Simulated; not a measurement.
Structure of molten Hf18O33N2 (periodic cell): The frame is taken from the liquid, at a set temperature of 3300 K (mean kinetic temperature of the stretch 3104 K), run with the CHGNet potential and a short-range wall. O and N atoms were pushed apart under 1.9 Å during the dynamics, to hinder bonds among them. The volume is set by the preparation, not predicted. It is a model cell: composition and starting density were chosen by hand, and all elements were melted together. The stretch lasted under a few ps.

```
Hf18N2O33
1.0
    8.80429     0.00000     0.00000
    0.00000     8.80429     0.00000
    0.00000     0.00000     8.80429
Hf O N
18 33 2
Direct
  0.90901   0.71920   0.94780
  0.56080   0.94953   0.93915
  0.56430   0.20769   0.52315
  0.12555   0.53772   0.69170
  0.34842   0.66549   0.41918
  0.31339   0.05865   0.31042
  0.94301   0.15508   0.68696
  0.52696   0.58615   0.75193
  0.35750   0.31849   0.01293
  0.78386   0.38452   0.92415
  0.08059   0.42021   0.35646
  0.64045   0.76166   0.25493
  0.92988   0.03172   0.06704
  0.23091   0.77601   0.06925
  0.24104   0.98058   0.71480
  0.64459   0.89353   0.60639
  0.65309   0.41550   0.22597
  0.98009   0.87820   0.41454
  0.47216   0.03549   0.70487
  0.77819   0.78194   0.49480
  0.05997   0.62916   0.40915
  0.41663   0.77111   0.91242
  0.74068   0.60969   0.12357
  0.14969   0.75921   0.66727
  0.50642   0.15425   0.01713
  0.52333   0.39539   0.62834
  0.00427   0.07197   0.25875
  0.46905   0.75845   0.61527
  0.13640   0.12134   0.86074
  0.84160   0.16143   0.88261
  0.57826   0.38342   0.01514
  0.06340   0.33629   0.56378
  0.51141   0.27727   0.31298
  0.99404   0.51378   0.90182
  0.19195   0.56458   0.17895
  0.76542   0.86834   0.84473
  0.78082   0.12367   0.51674
  0.86285   0.31965   0.14731
  0.21267   0.88223   0.42973
  0.62850   0.57398   0.40325
  0.50380   0.95059   0.41275
  0.32894   0.52300   0.87069
  0.73087   0.99869   0.14450
  0.10947   0.82305   0.89716
  0.22349   0.27663   0.17940
  0.26980   0.16909   0.50943
  0.02036   0.97917   0.60650
  0.71986   0.62021   0.82422
  0.80886   0.36101   0.68708
  0.34896   0.96369   0.11219
  0.92329   0.81000   0.18968
  0.29759   0.50446   0.56103
  0.43873   0.66221   0.21575
```

All values below come from PBE, scalar-relativistic without spin-orbit coupling (plane waves to 420 eV, PAW). Sampling: the zone centre alone; Fermi-Dirac width 0.1 eV; no spin polarisation.

What static pressure (without the ions' kinetic part) does the frame have on this sampling and cutoff?

6.08 GPa

List the forces that the calculation returns.


```json
[
 {"atom": "Hf1", "Fx": "-2.64", "Fy": "-2.78", "Fz": "1.36"},
 {"atom": "Hf2", "Fx": "-1.12", "Fy": "2.37", "Fz": "2.67"},
 {"atom": "Hf3", "Fx": "-2.39", "Fy": "2.21", "Fz": "1.33"},
 {"atom": "Hf4", "Fx": "1.03", "Fy": "0.04", "Fz": "-0.06"},
 {"atom": "Hf5", "Fx": "-1.94", "Fy": "0.98", "Fz": "1.38"},
 {"atom": "Hf6", "Fx": "-0.66", "Fy": "2.29", "Fz": "2.63"},
 {"atom": "Hf7", "Fx": "-1.27", "Fy": "8.44", "Fz": "-0.08"},
 {"atom": "Hf8", "Fx": "-5.93", "Fy": "-2.78", "Fz": "-1.18"},
 {"atom": "Hf9", "Fx": "-1.77", "Fy": "1.40", "Fz": "-1.24"},
 {"atom": "Hf10", "Fx": "2.99", "Fy": "0.40", "Fz": "-3.20"},
 {"atom": "Hf11", "Fx": "2.10", "Fy": "-0.15", "Fz": "-2.48"},
 {"atom": "Hf12", "Fx": "0.30", "Fy": "-0.89", "Fz": "1.41"},
 {"atom": "Hf13", "Fx": "-0.70", "Fy": "1.99", "Fz": "-0.37"},
 {"atom": "Hf14", "Fx": "5.14", "Fy": "-5.23", "Fz": "2.98"},
 {"atom": "Hf15", "Fx": "-0.99", "Fy": "-1.75", "Fz": "-2.08"},
 {"atom": "Hf16", "Fx": "-0.74", "Fy": "1.39", "Fz": "0.27"},
 {"atom": "Hf17", "Fx": "1.94", "Fy": "2.61", "Fz": "1.78"},
 {"atom": "Hf18", "Fx": "1.13", "Fy": "-2.12", "Fz": "-2.32"},
 {"atom": "O19", "Fx": "1.42", "Fy": "0.79", "Fz": "1.71"},
 {"atom": "O20", "Fx": "2.67", "Fy": "-0.35", "Fz": "-2.48"},
 {"atom": "O21", "Fx": "-1.84", "Fy": "0.69", "Fz": "1.36"},
 {"atom": "O22", "Fx": "1.00", "Fy": "2.09", "Fz": "-0.51"},
 {"atom": "O23", "Fx": "1.30", "Fy": "0.43", "Fz": "-1.93"},
 {"atom": "O24", "Fx": "1.02", "Fy": "-0.91", "Fz": "-0.41"},
 {"atom": "O25", "Fx": "-0.95", "Fy": "-2.60", "Fz": "-2.09"},
 {"atom": "O26", "Fx": "1.20", "Fy": "-1.68", "Fz": "0.99"},
 {"atom": "O27", "Fx": "2.56", "Fy": "0.01", "Fz": "3.40"},
 {"atom": "O28", "Fx": "0.46", "Fy": "-0.59", "Fz": "-0.07"},
 {"atom": "O29", "Fx": "0.81", "Fy": "0.11", "Fz": "-0.88"},
 {"atom": "O30", "Fx": "-0.89", "Fy": "-0.81", "Fz": "2.17"},
 {"atom": "O31", "Fx": "-0.12", "Fy": "3.12", "Fz": "-0.62"},
 {"atom": "O32", "Fx": "-1.70", "Fy": "-0.21", "Fz": "0.44"},
 {"atom": "O33", "Fx": "-0.91", "Fy": "-2.25", "Fz": "1.13"},
 {"atom": "O34", "Fx": "-0.69", "Fy": "0.55", "Fz": "0.32"},
 {"atom": "O35", "Fx": "-1.13", "Fy": "0.99", "Fz": "-0.48"},
 {"atom": "O36", "Fx": "-0.54", "Fy": "2.82", "Fz": "-0.70"},
 {"atom": "O37", "Fx": "-1.85", "Fy": "-2.06", "Fz": "0.32"},
 {"atom": "O38", "Fx": "-0.96", "Fy": "0.76", "Fz": "0.73"},
 {"atom": "O39", "Fx": "0.91", "Fy": "-0.12", "Fz": "-2.44"},
 {"atom": "O40", "Fx": "0.09", "Fy": "-0.48", "Fz": "-1.22"},
 {"atom": "O41", "Fx": "1.58", "Fy": "0.74", "Fz": "-0.68"},
 {"atom": "O42", "Fx": "-0.92", "Fy": "-2.68", "Fz": "0.03"},
 {"atom": "O43", "Fx": "-3.30", "Fy": "-1.57", "Fz": "-1.05"},
 {"atom": "O44", "Fx": "-2.99", "Fy": "1.80", "Fz": "1.42"},
 {"atom": "O45", "Fx": "0.08", "Fy": "-1.13", "Fz": "1.54"},
 {"atom": "O46", "Fx": "2.02", "Fy": "-1.83", "Fz": "0.58"},
 {"atom": "O47", "Fx": "1.03", "Fy": "-1.52", "Fz": "0.15"},
 {"atom": "O48", "Fx": "2.64", "Fy": "-1.30", "Fz": "1.26"},
 {"atom": "O49", "Fx": "0.07", "Fy": "-0.53", "Fz": "2.16"},
 {"atom": "O50", "Fx": "-0.77", "Fy": "-0.93", "Fz": "-0.49"},
 {"atom": "O51", "Fx": "2.05", "Fy": "-0.49", "Fz": "-2.85"},
 {"atom": "N52", "Fx": "0.13", "Fy": "-1.01", "Fz": "-1.87"},
 {"atom": "N53", "Fx": "2.05", "Fy": "1.74", "Fz": "-1.71"}
]
```
(forces in eV/Å)
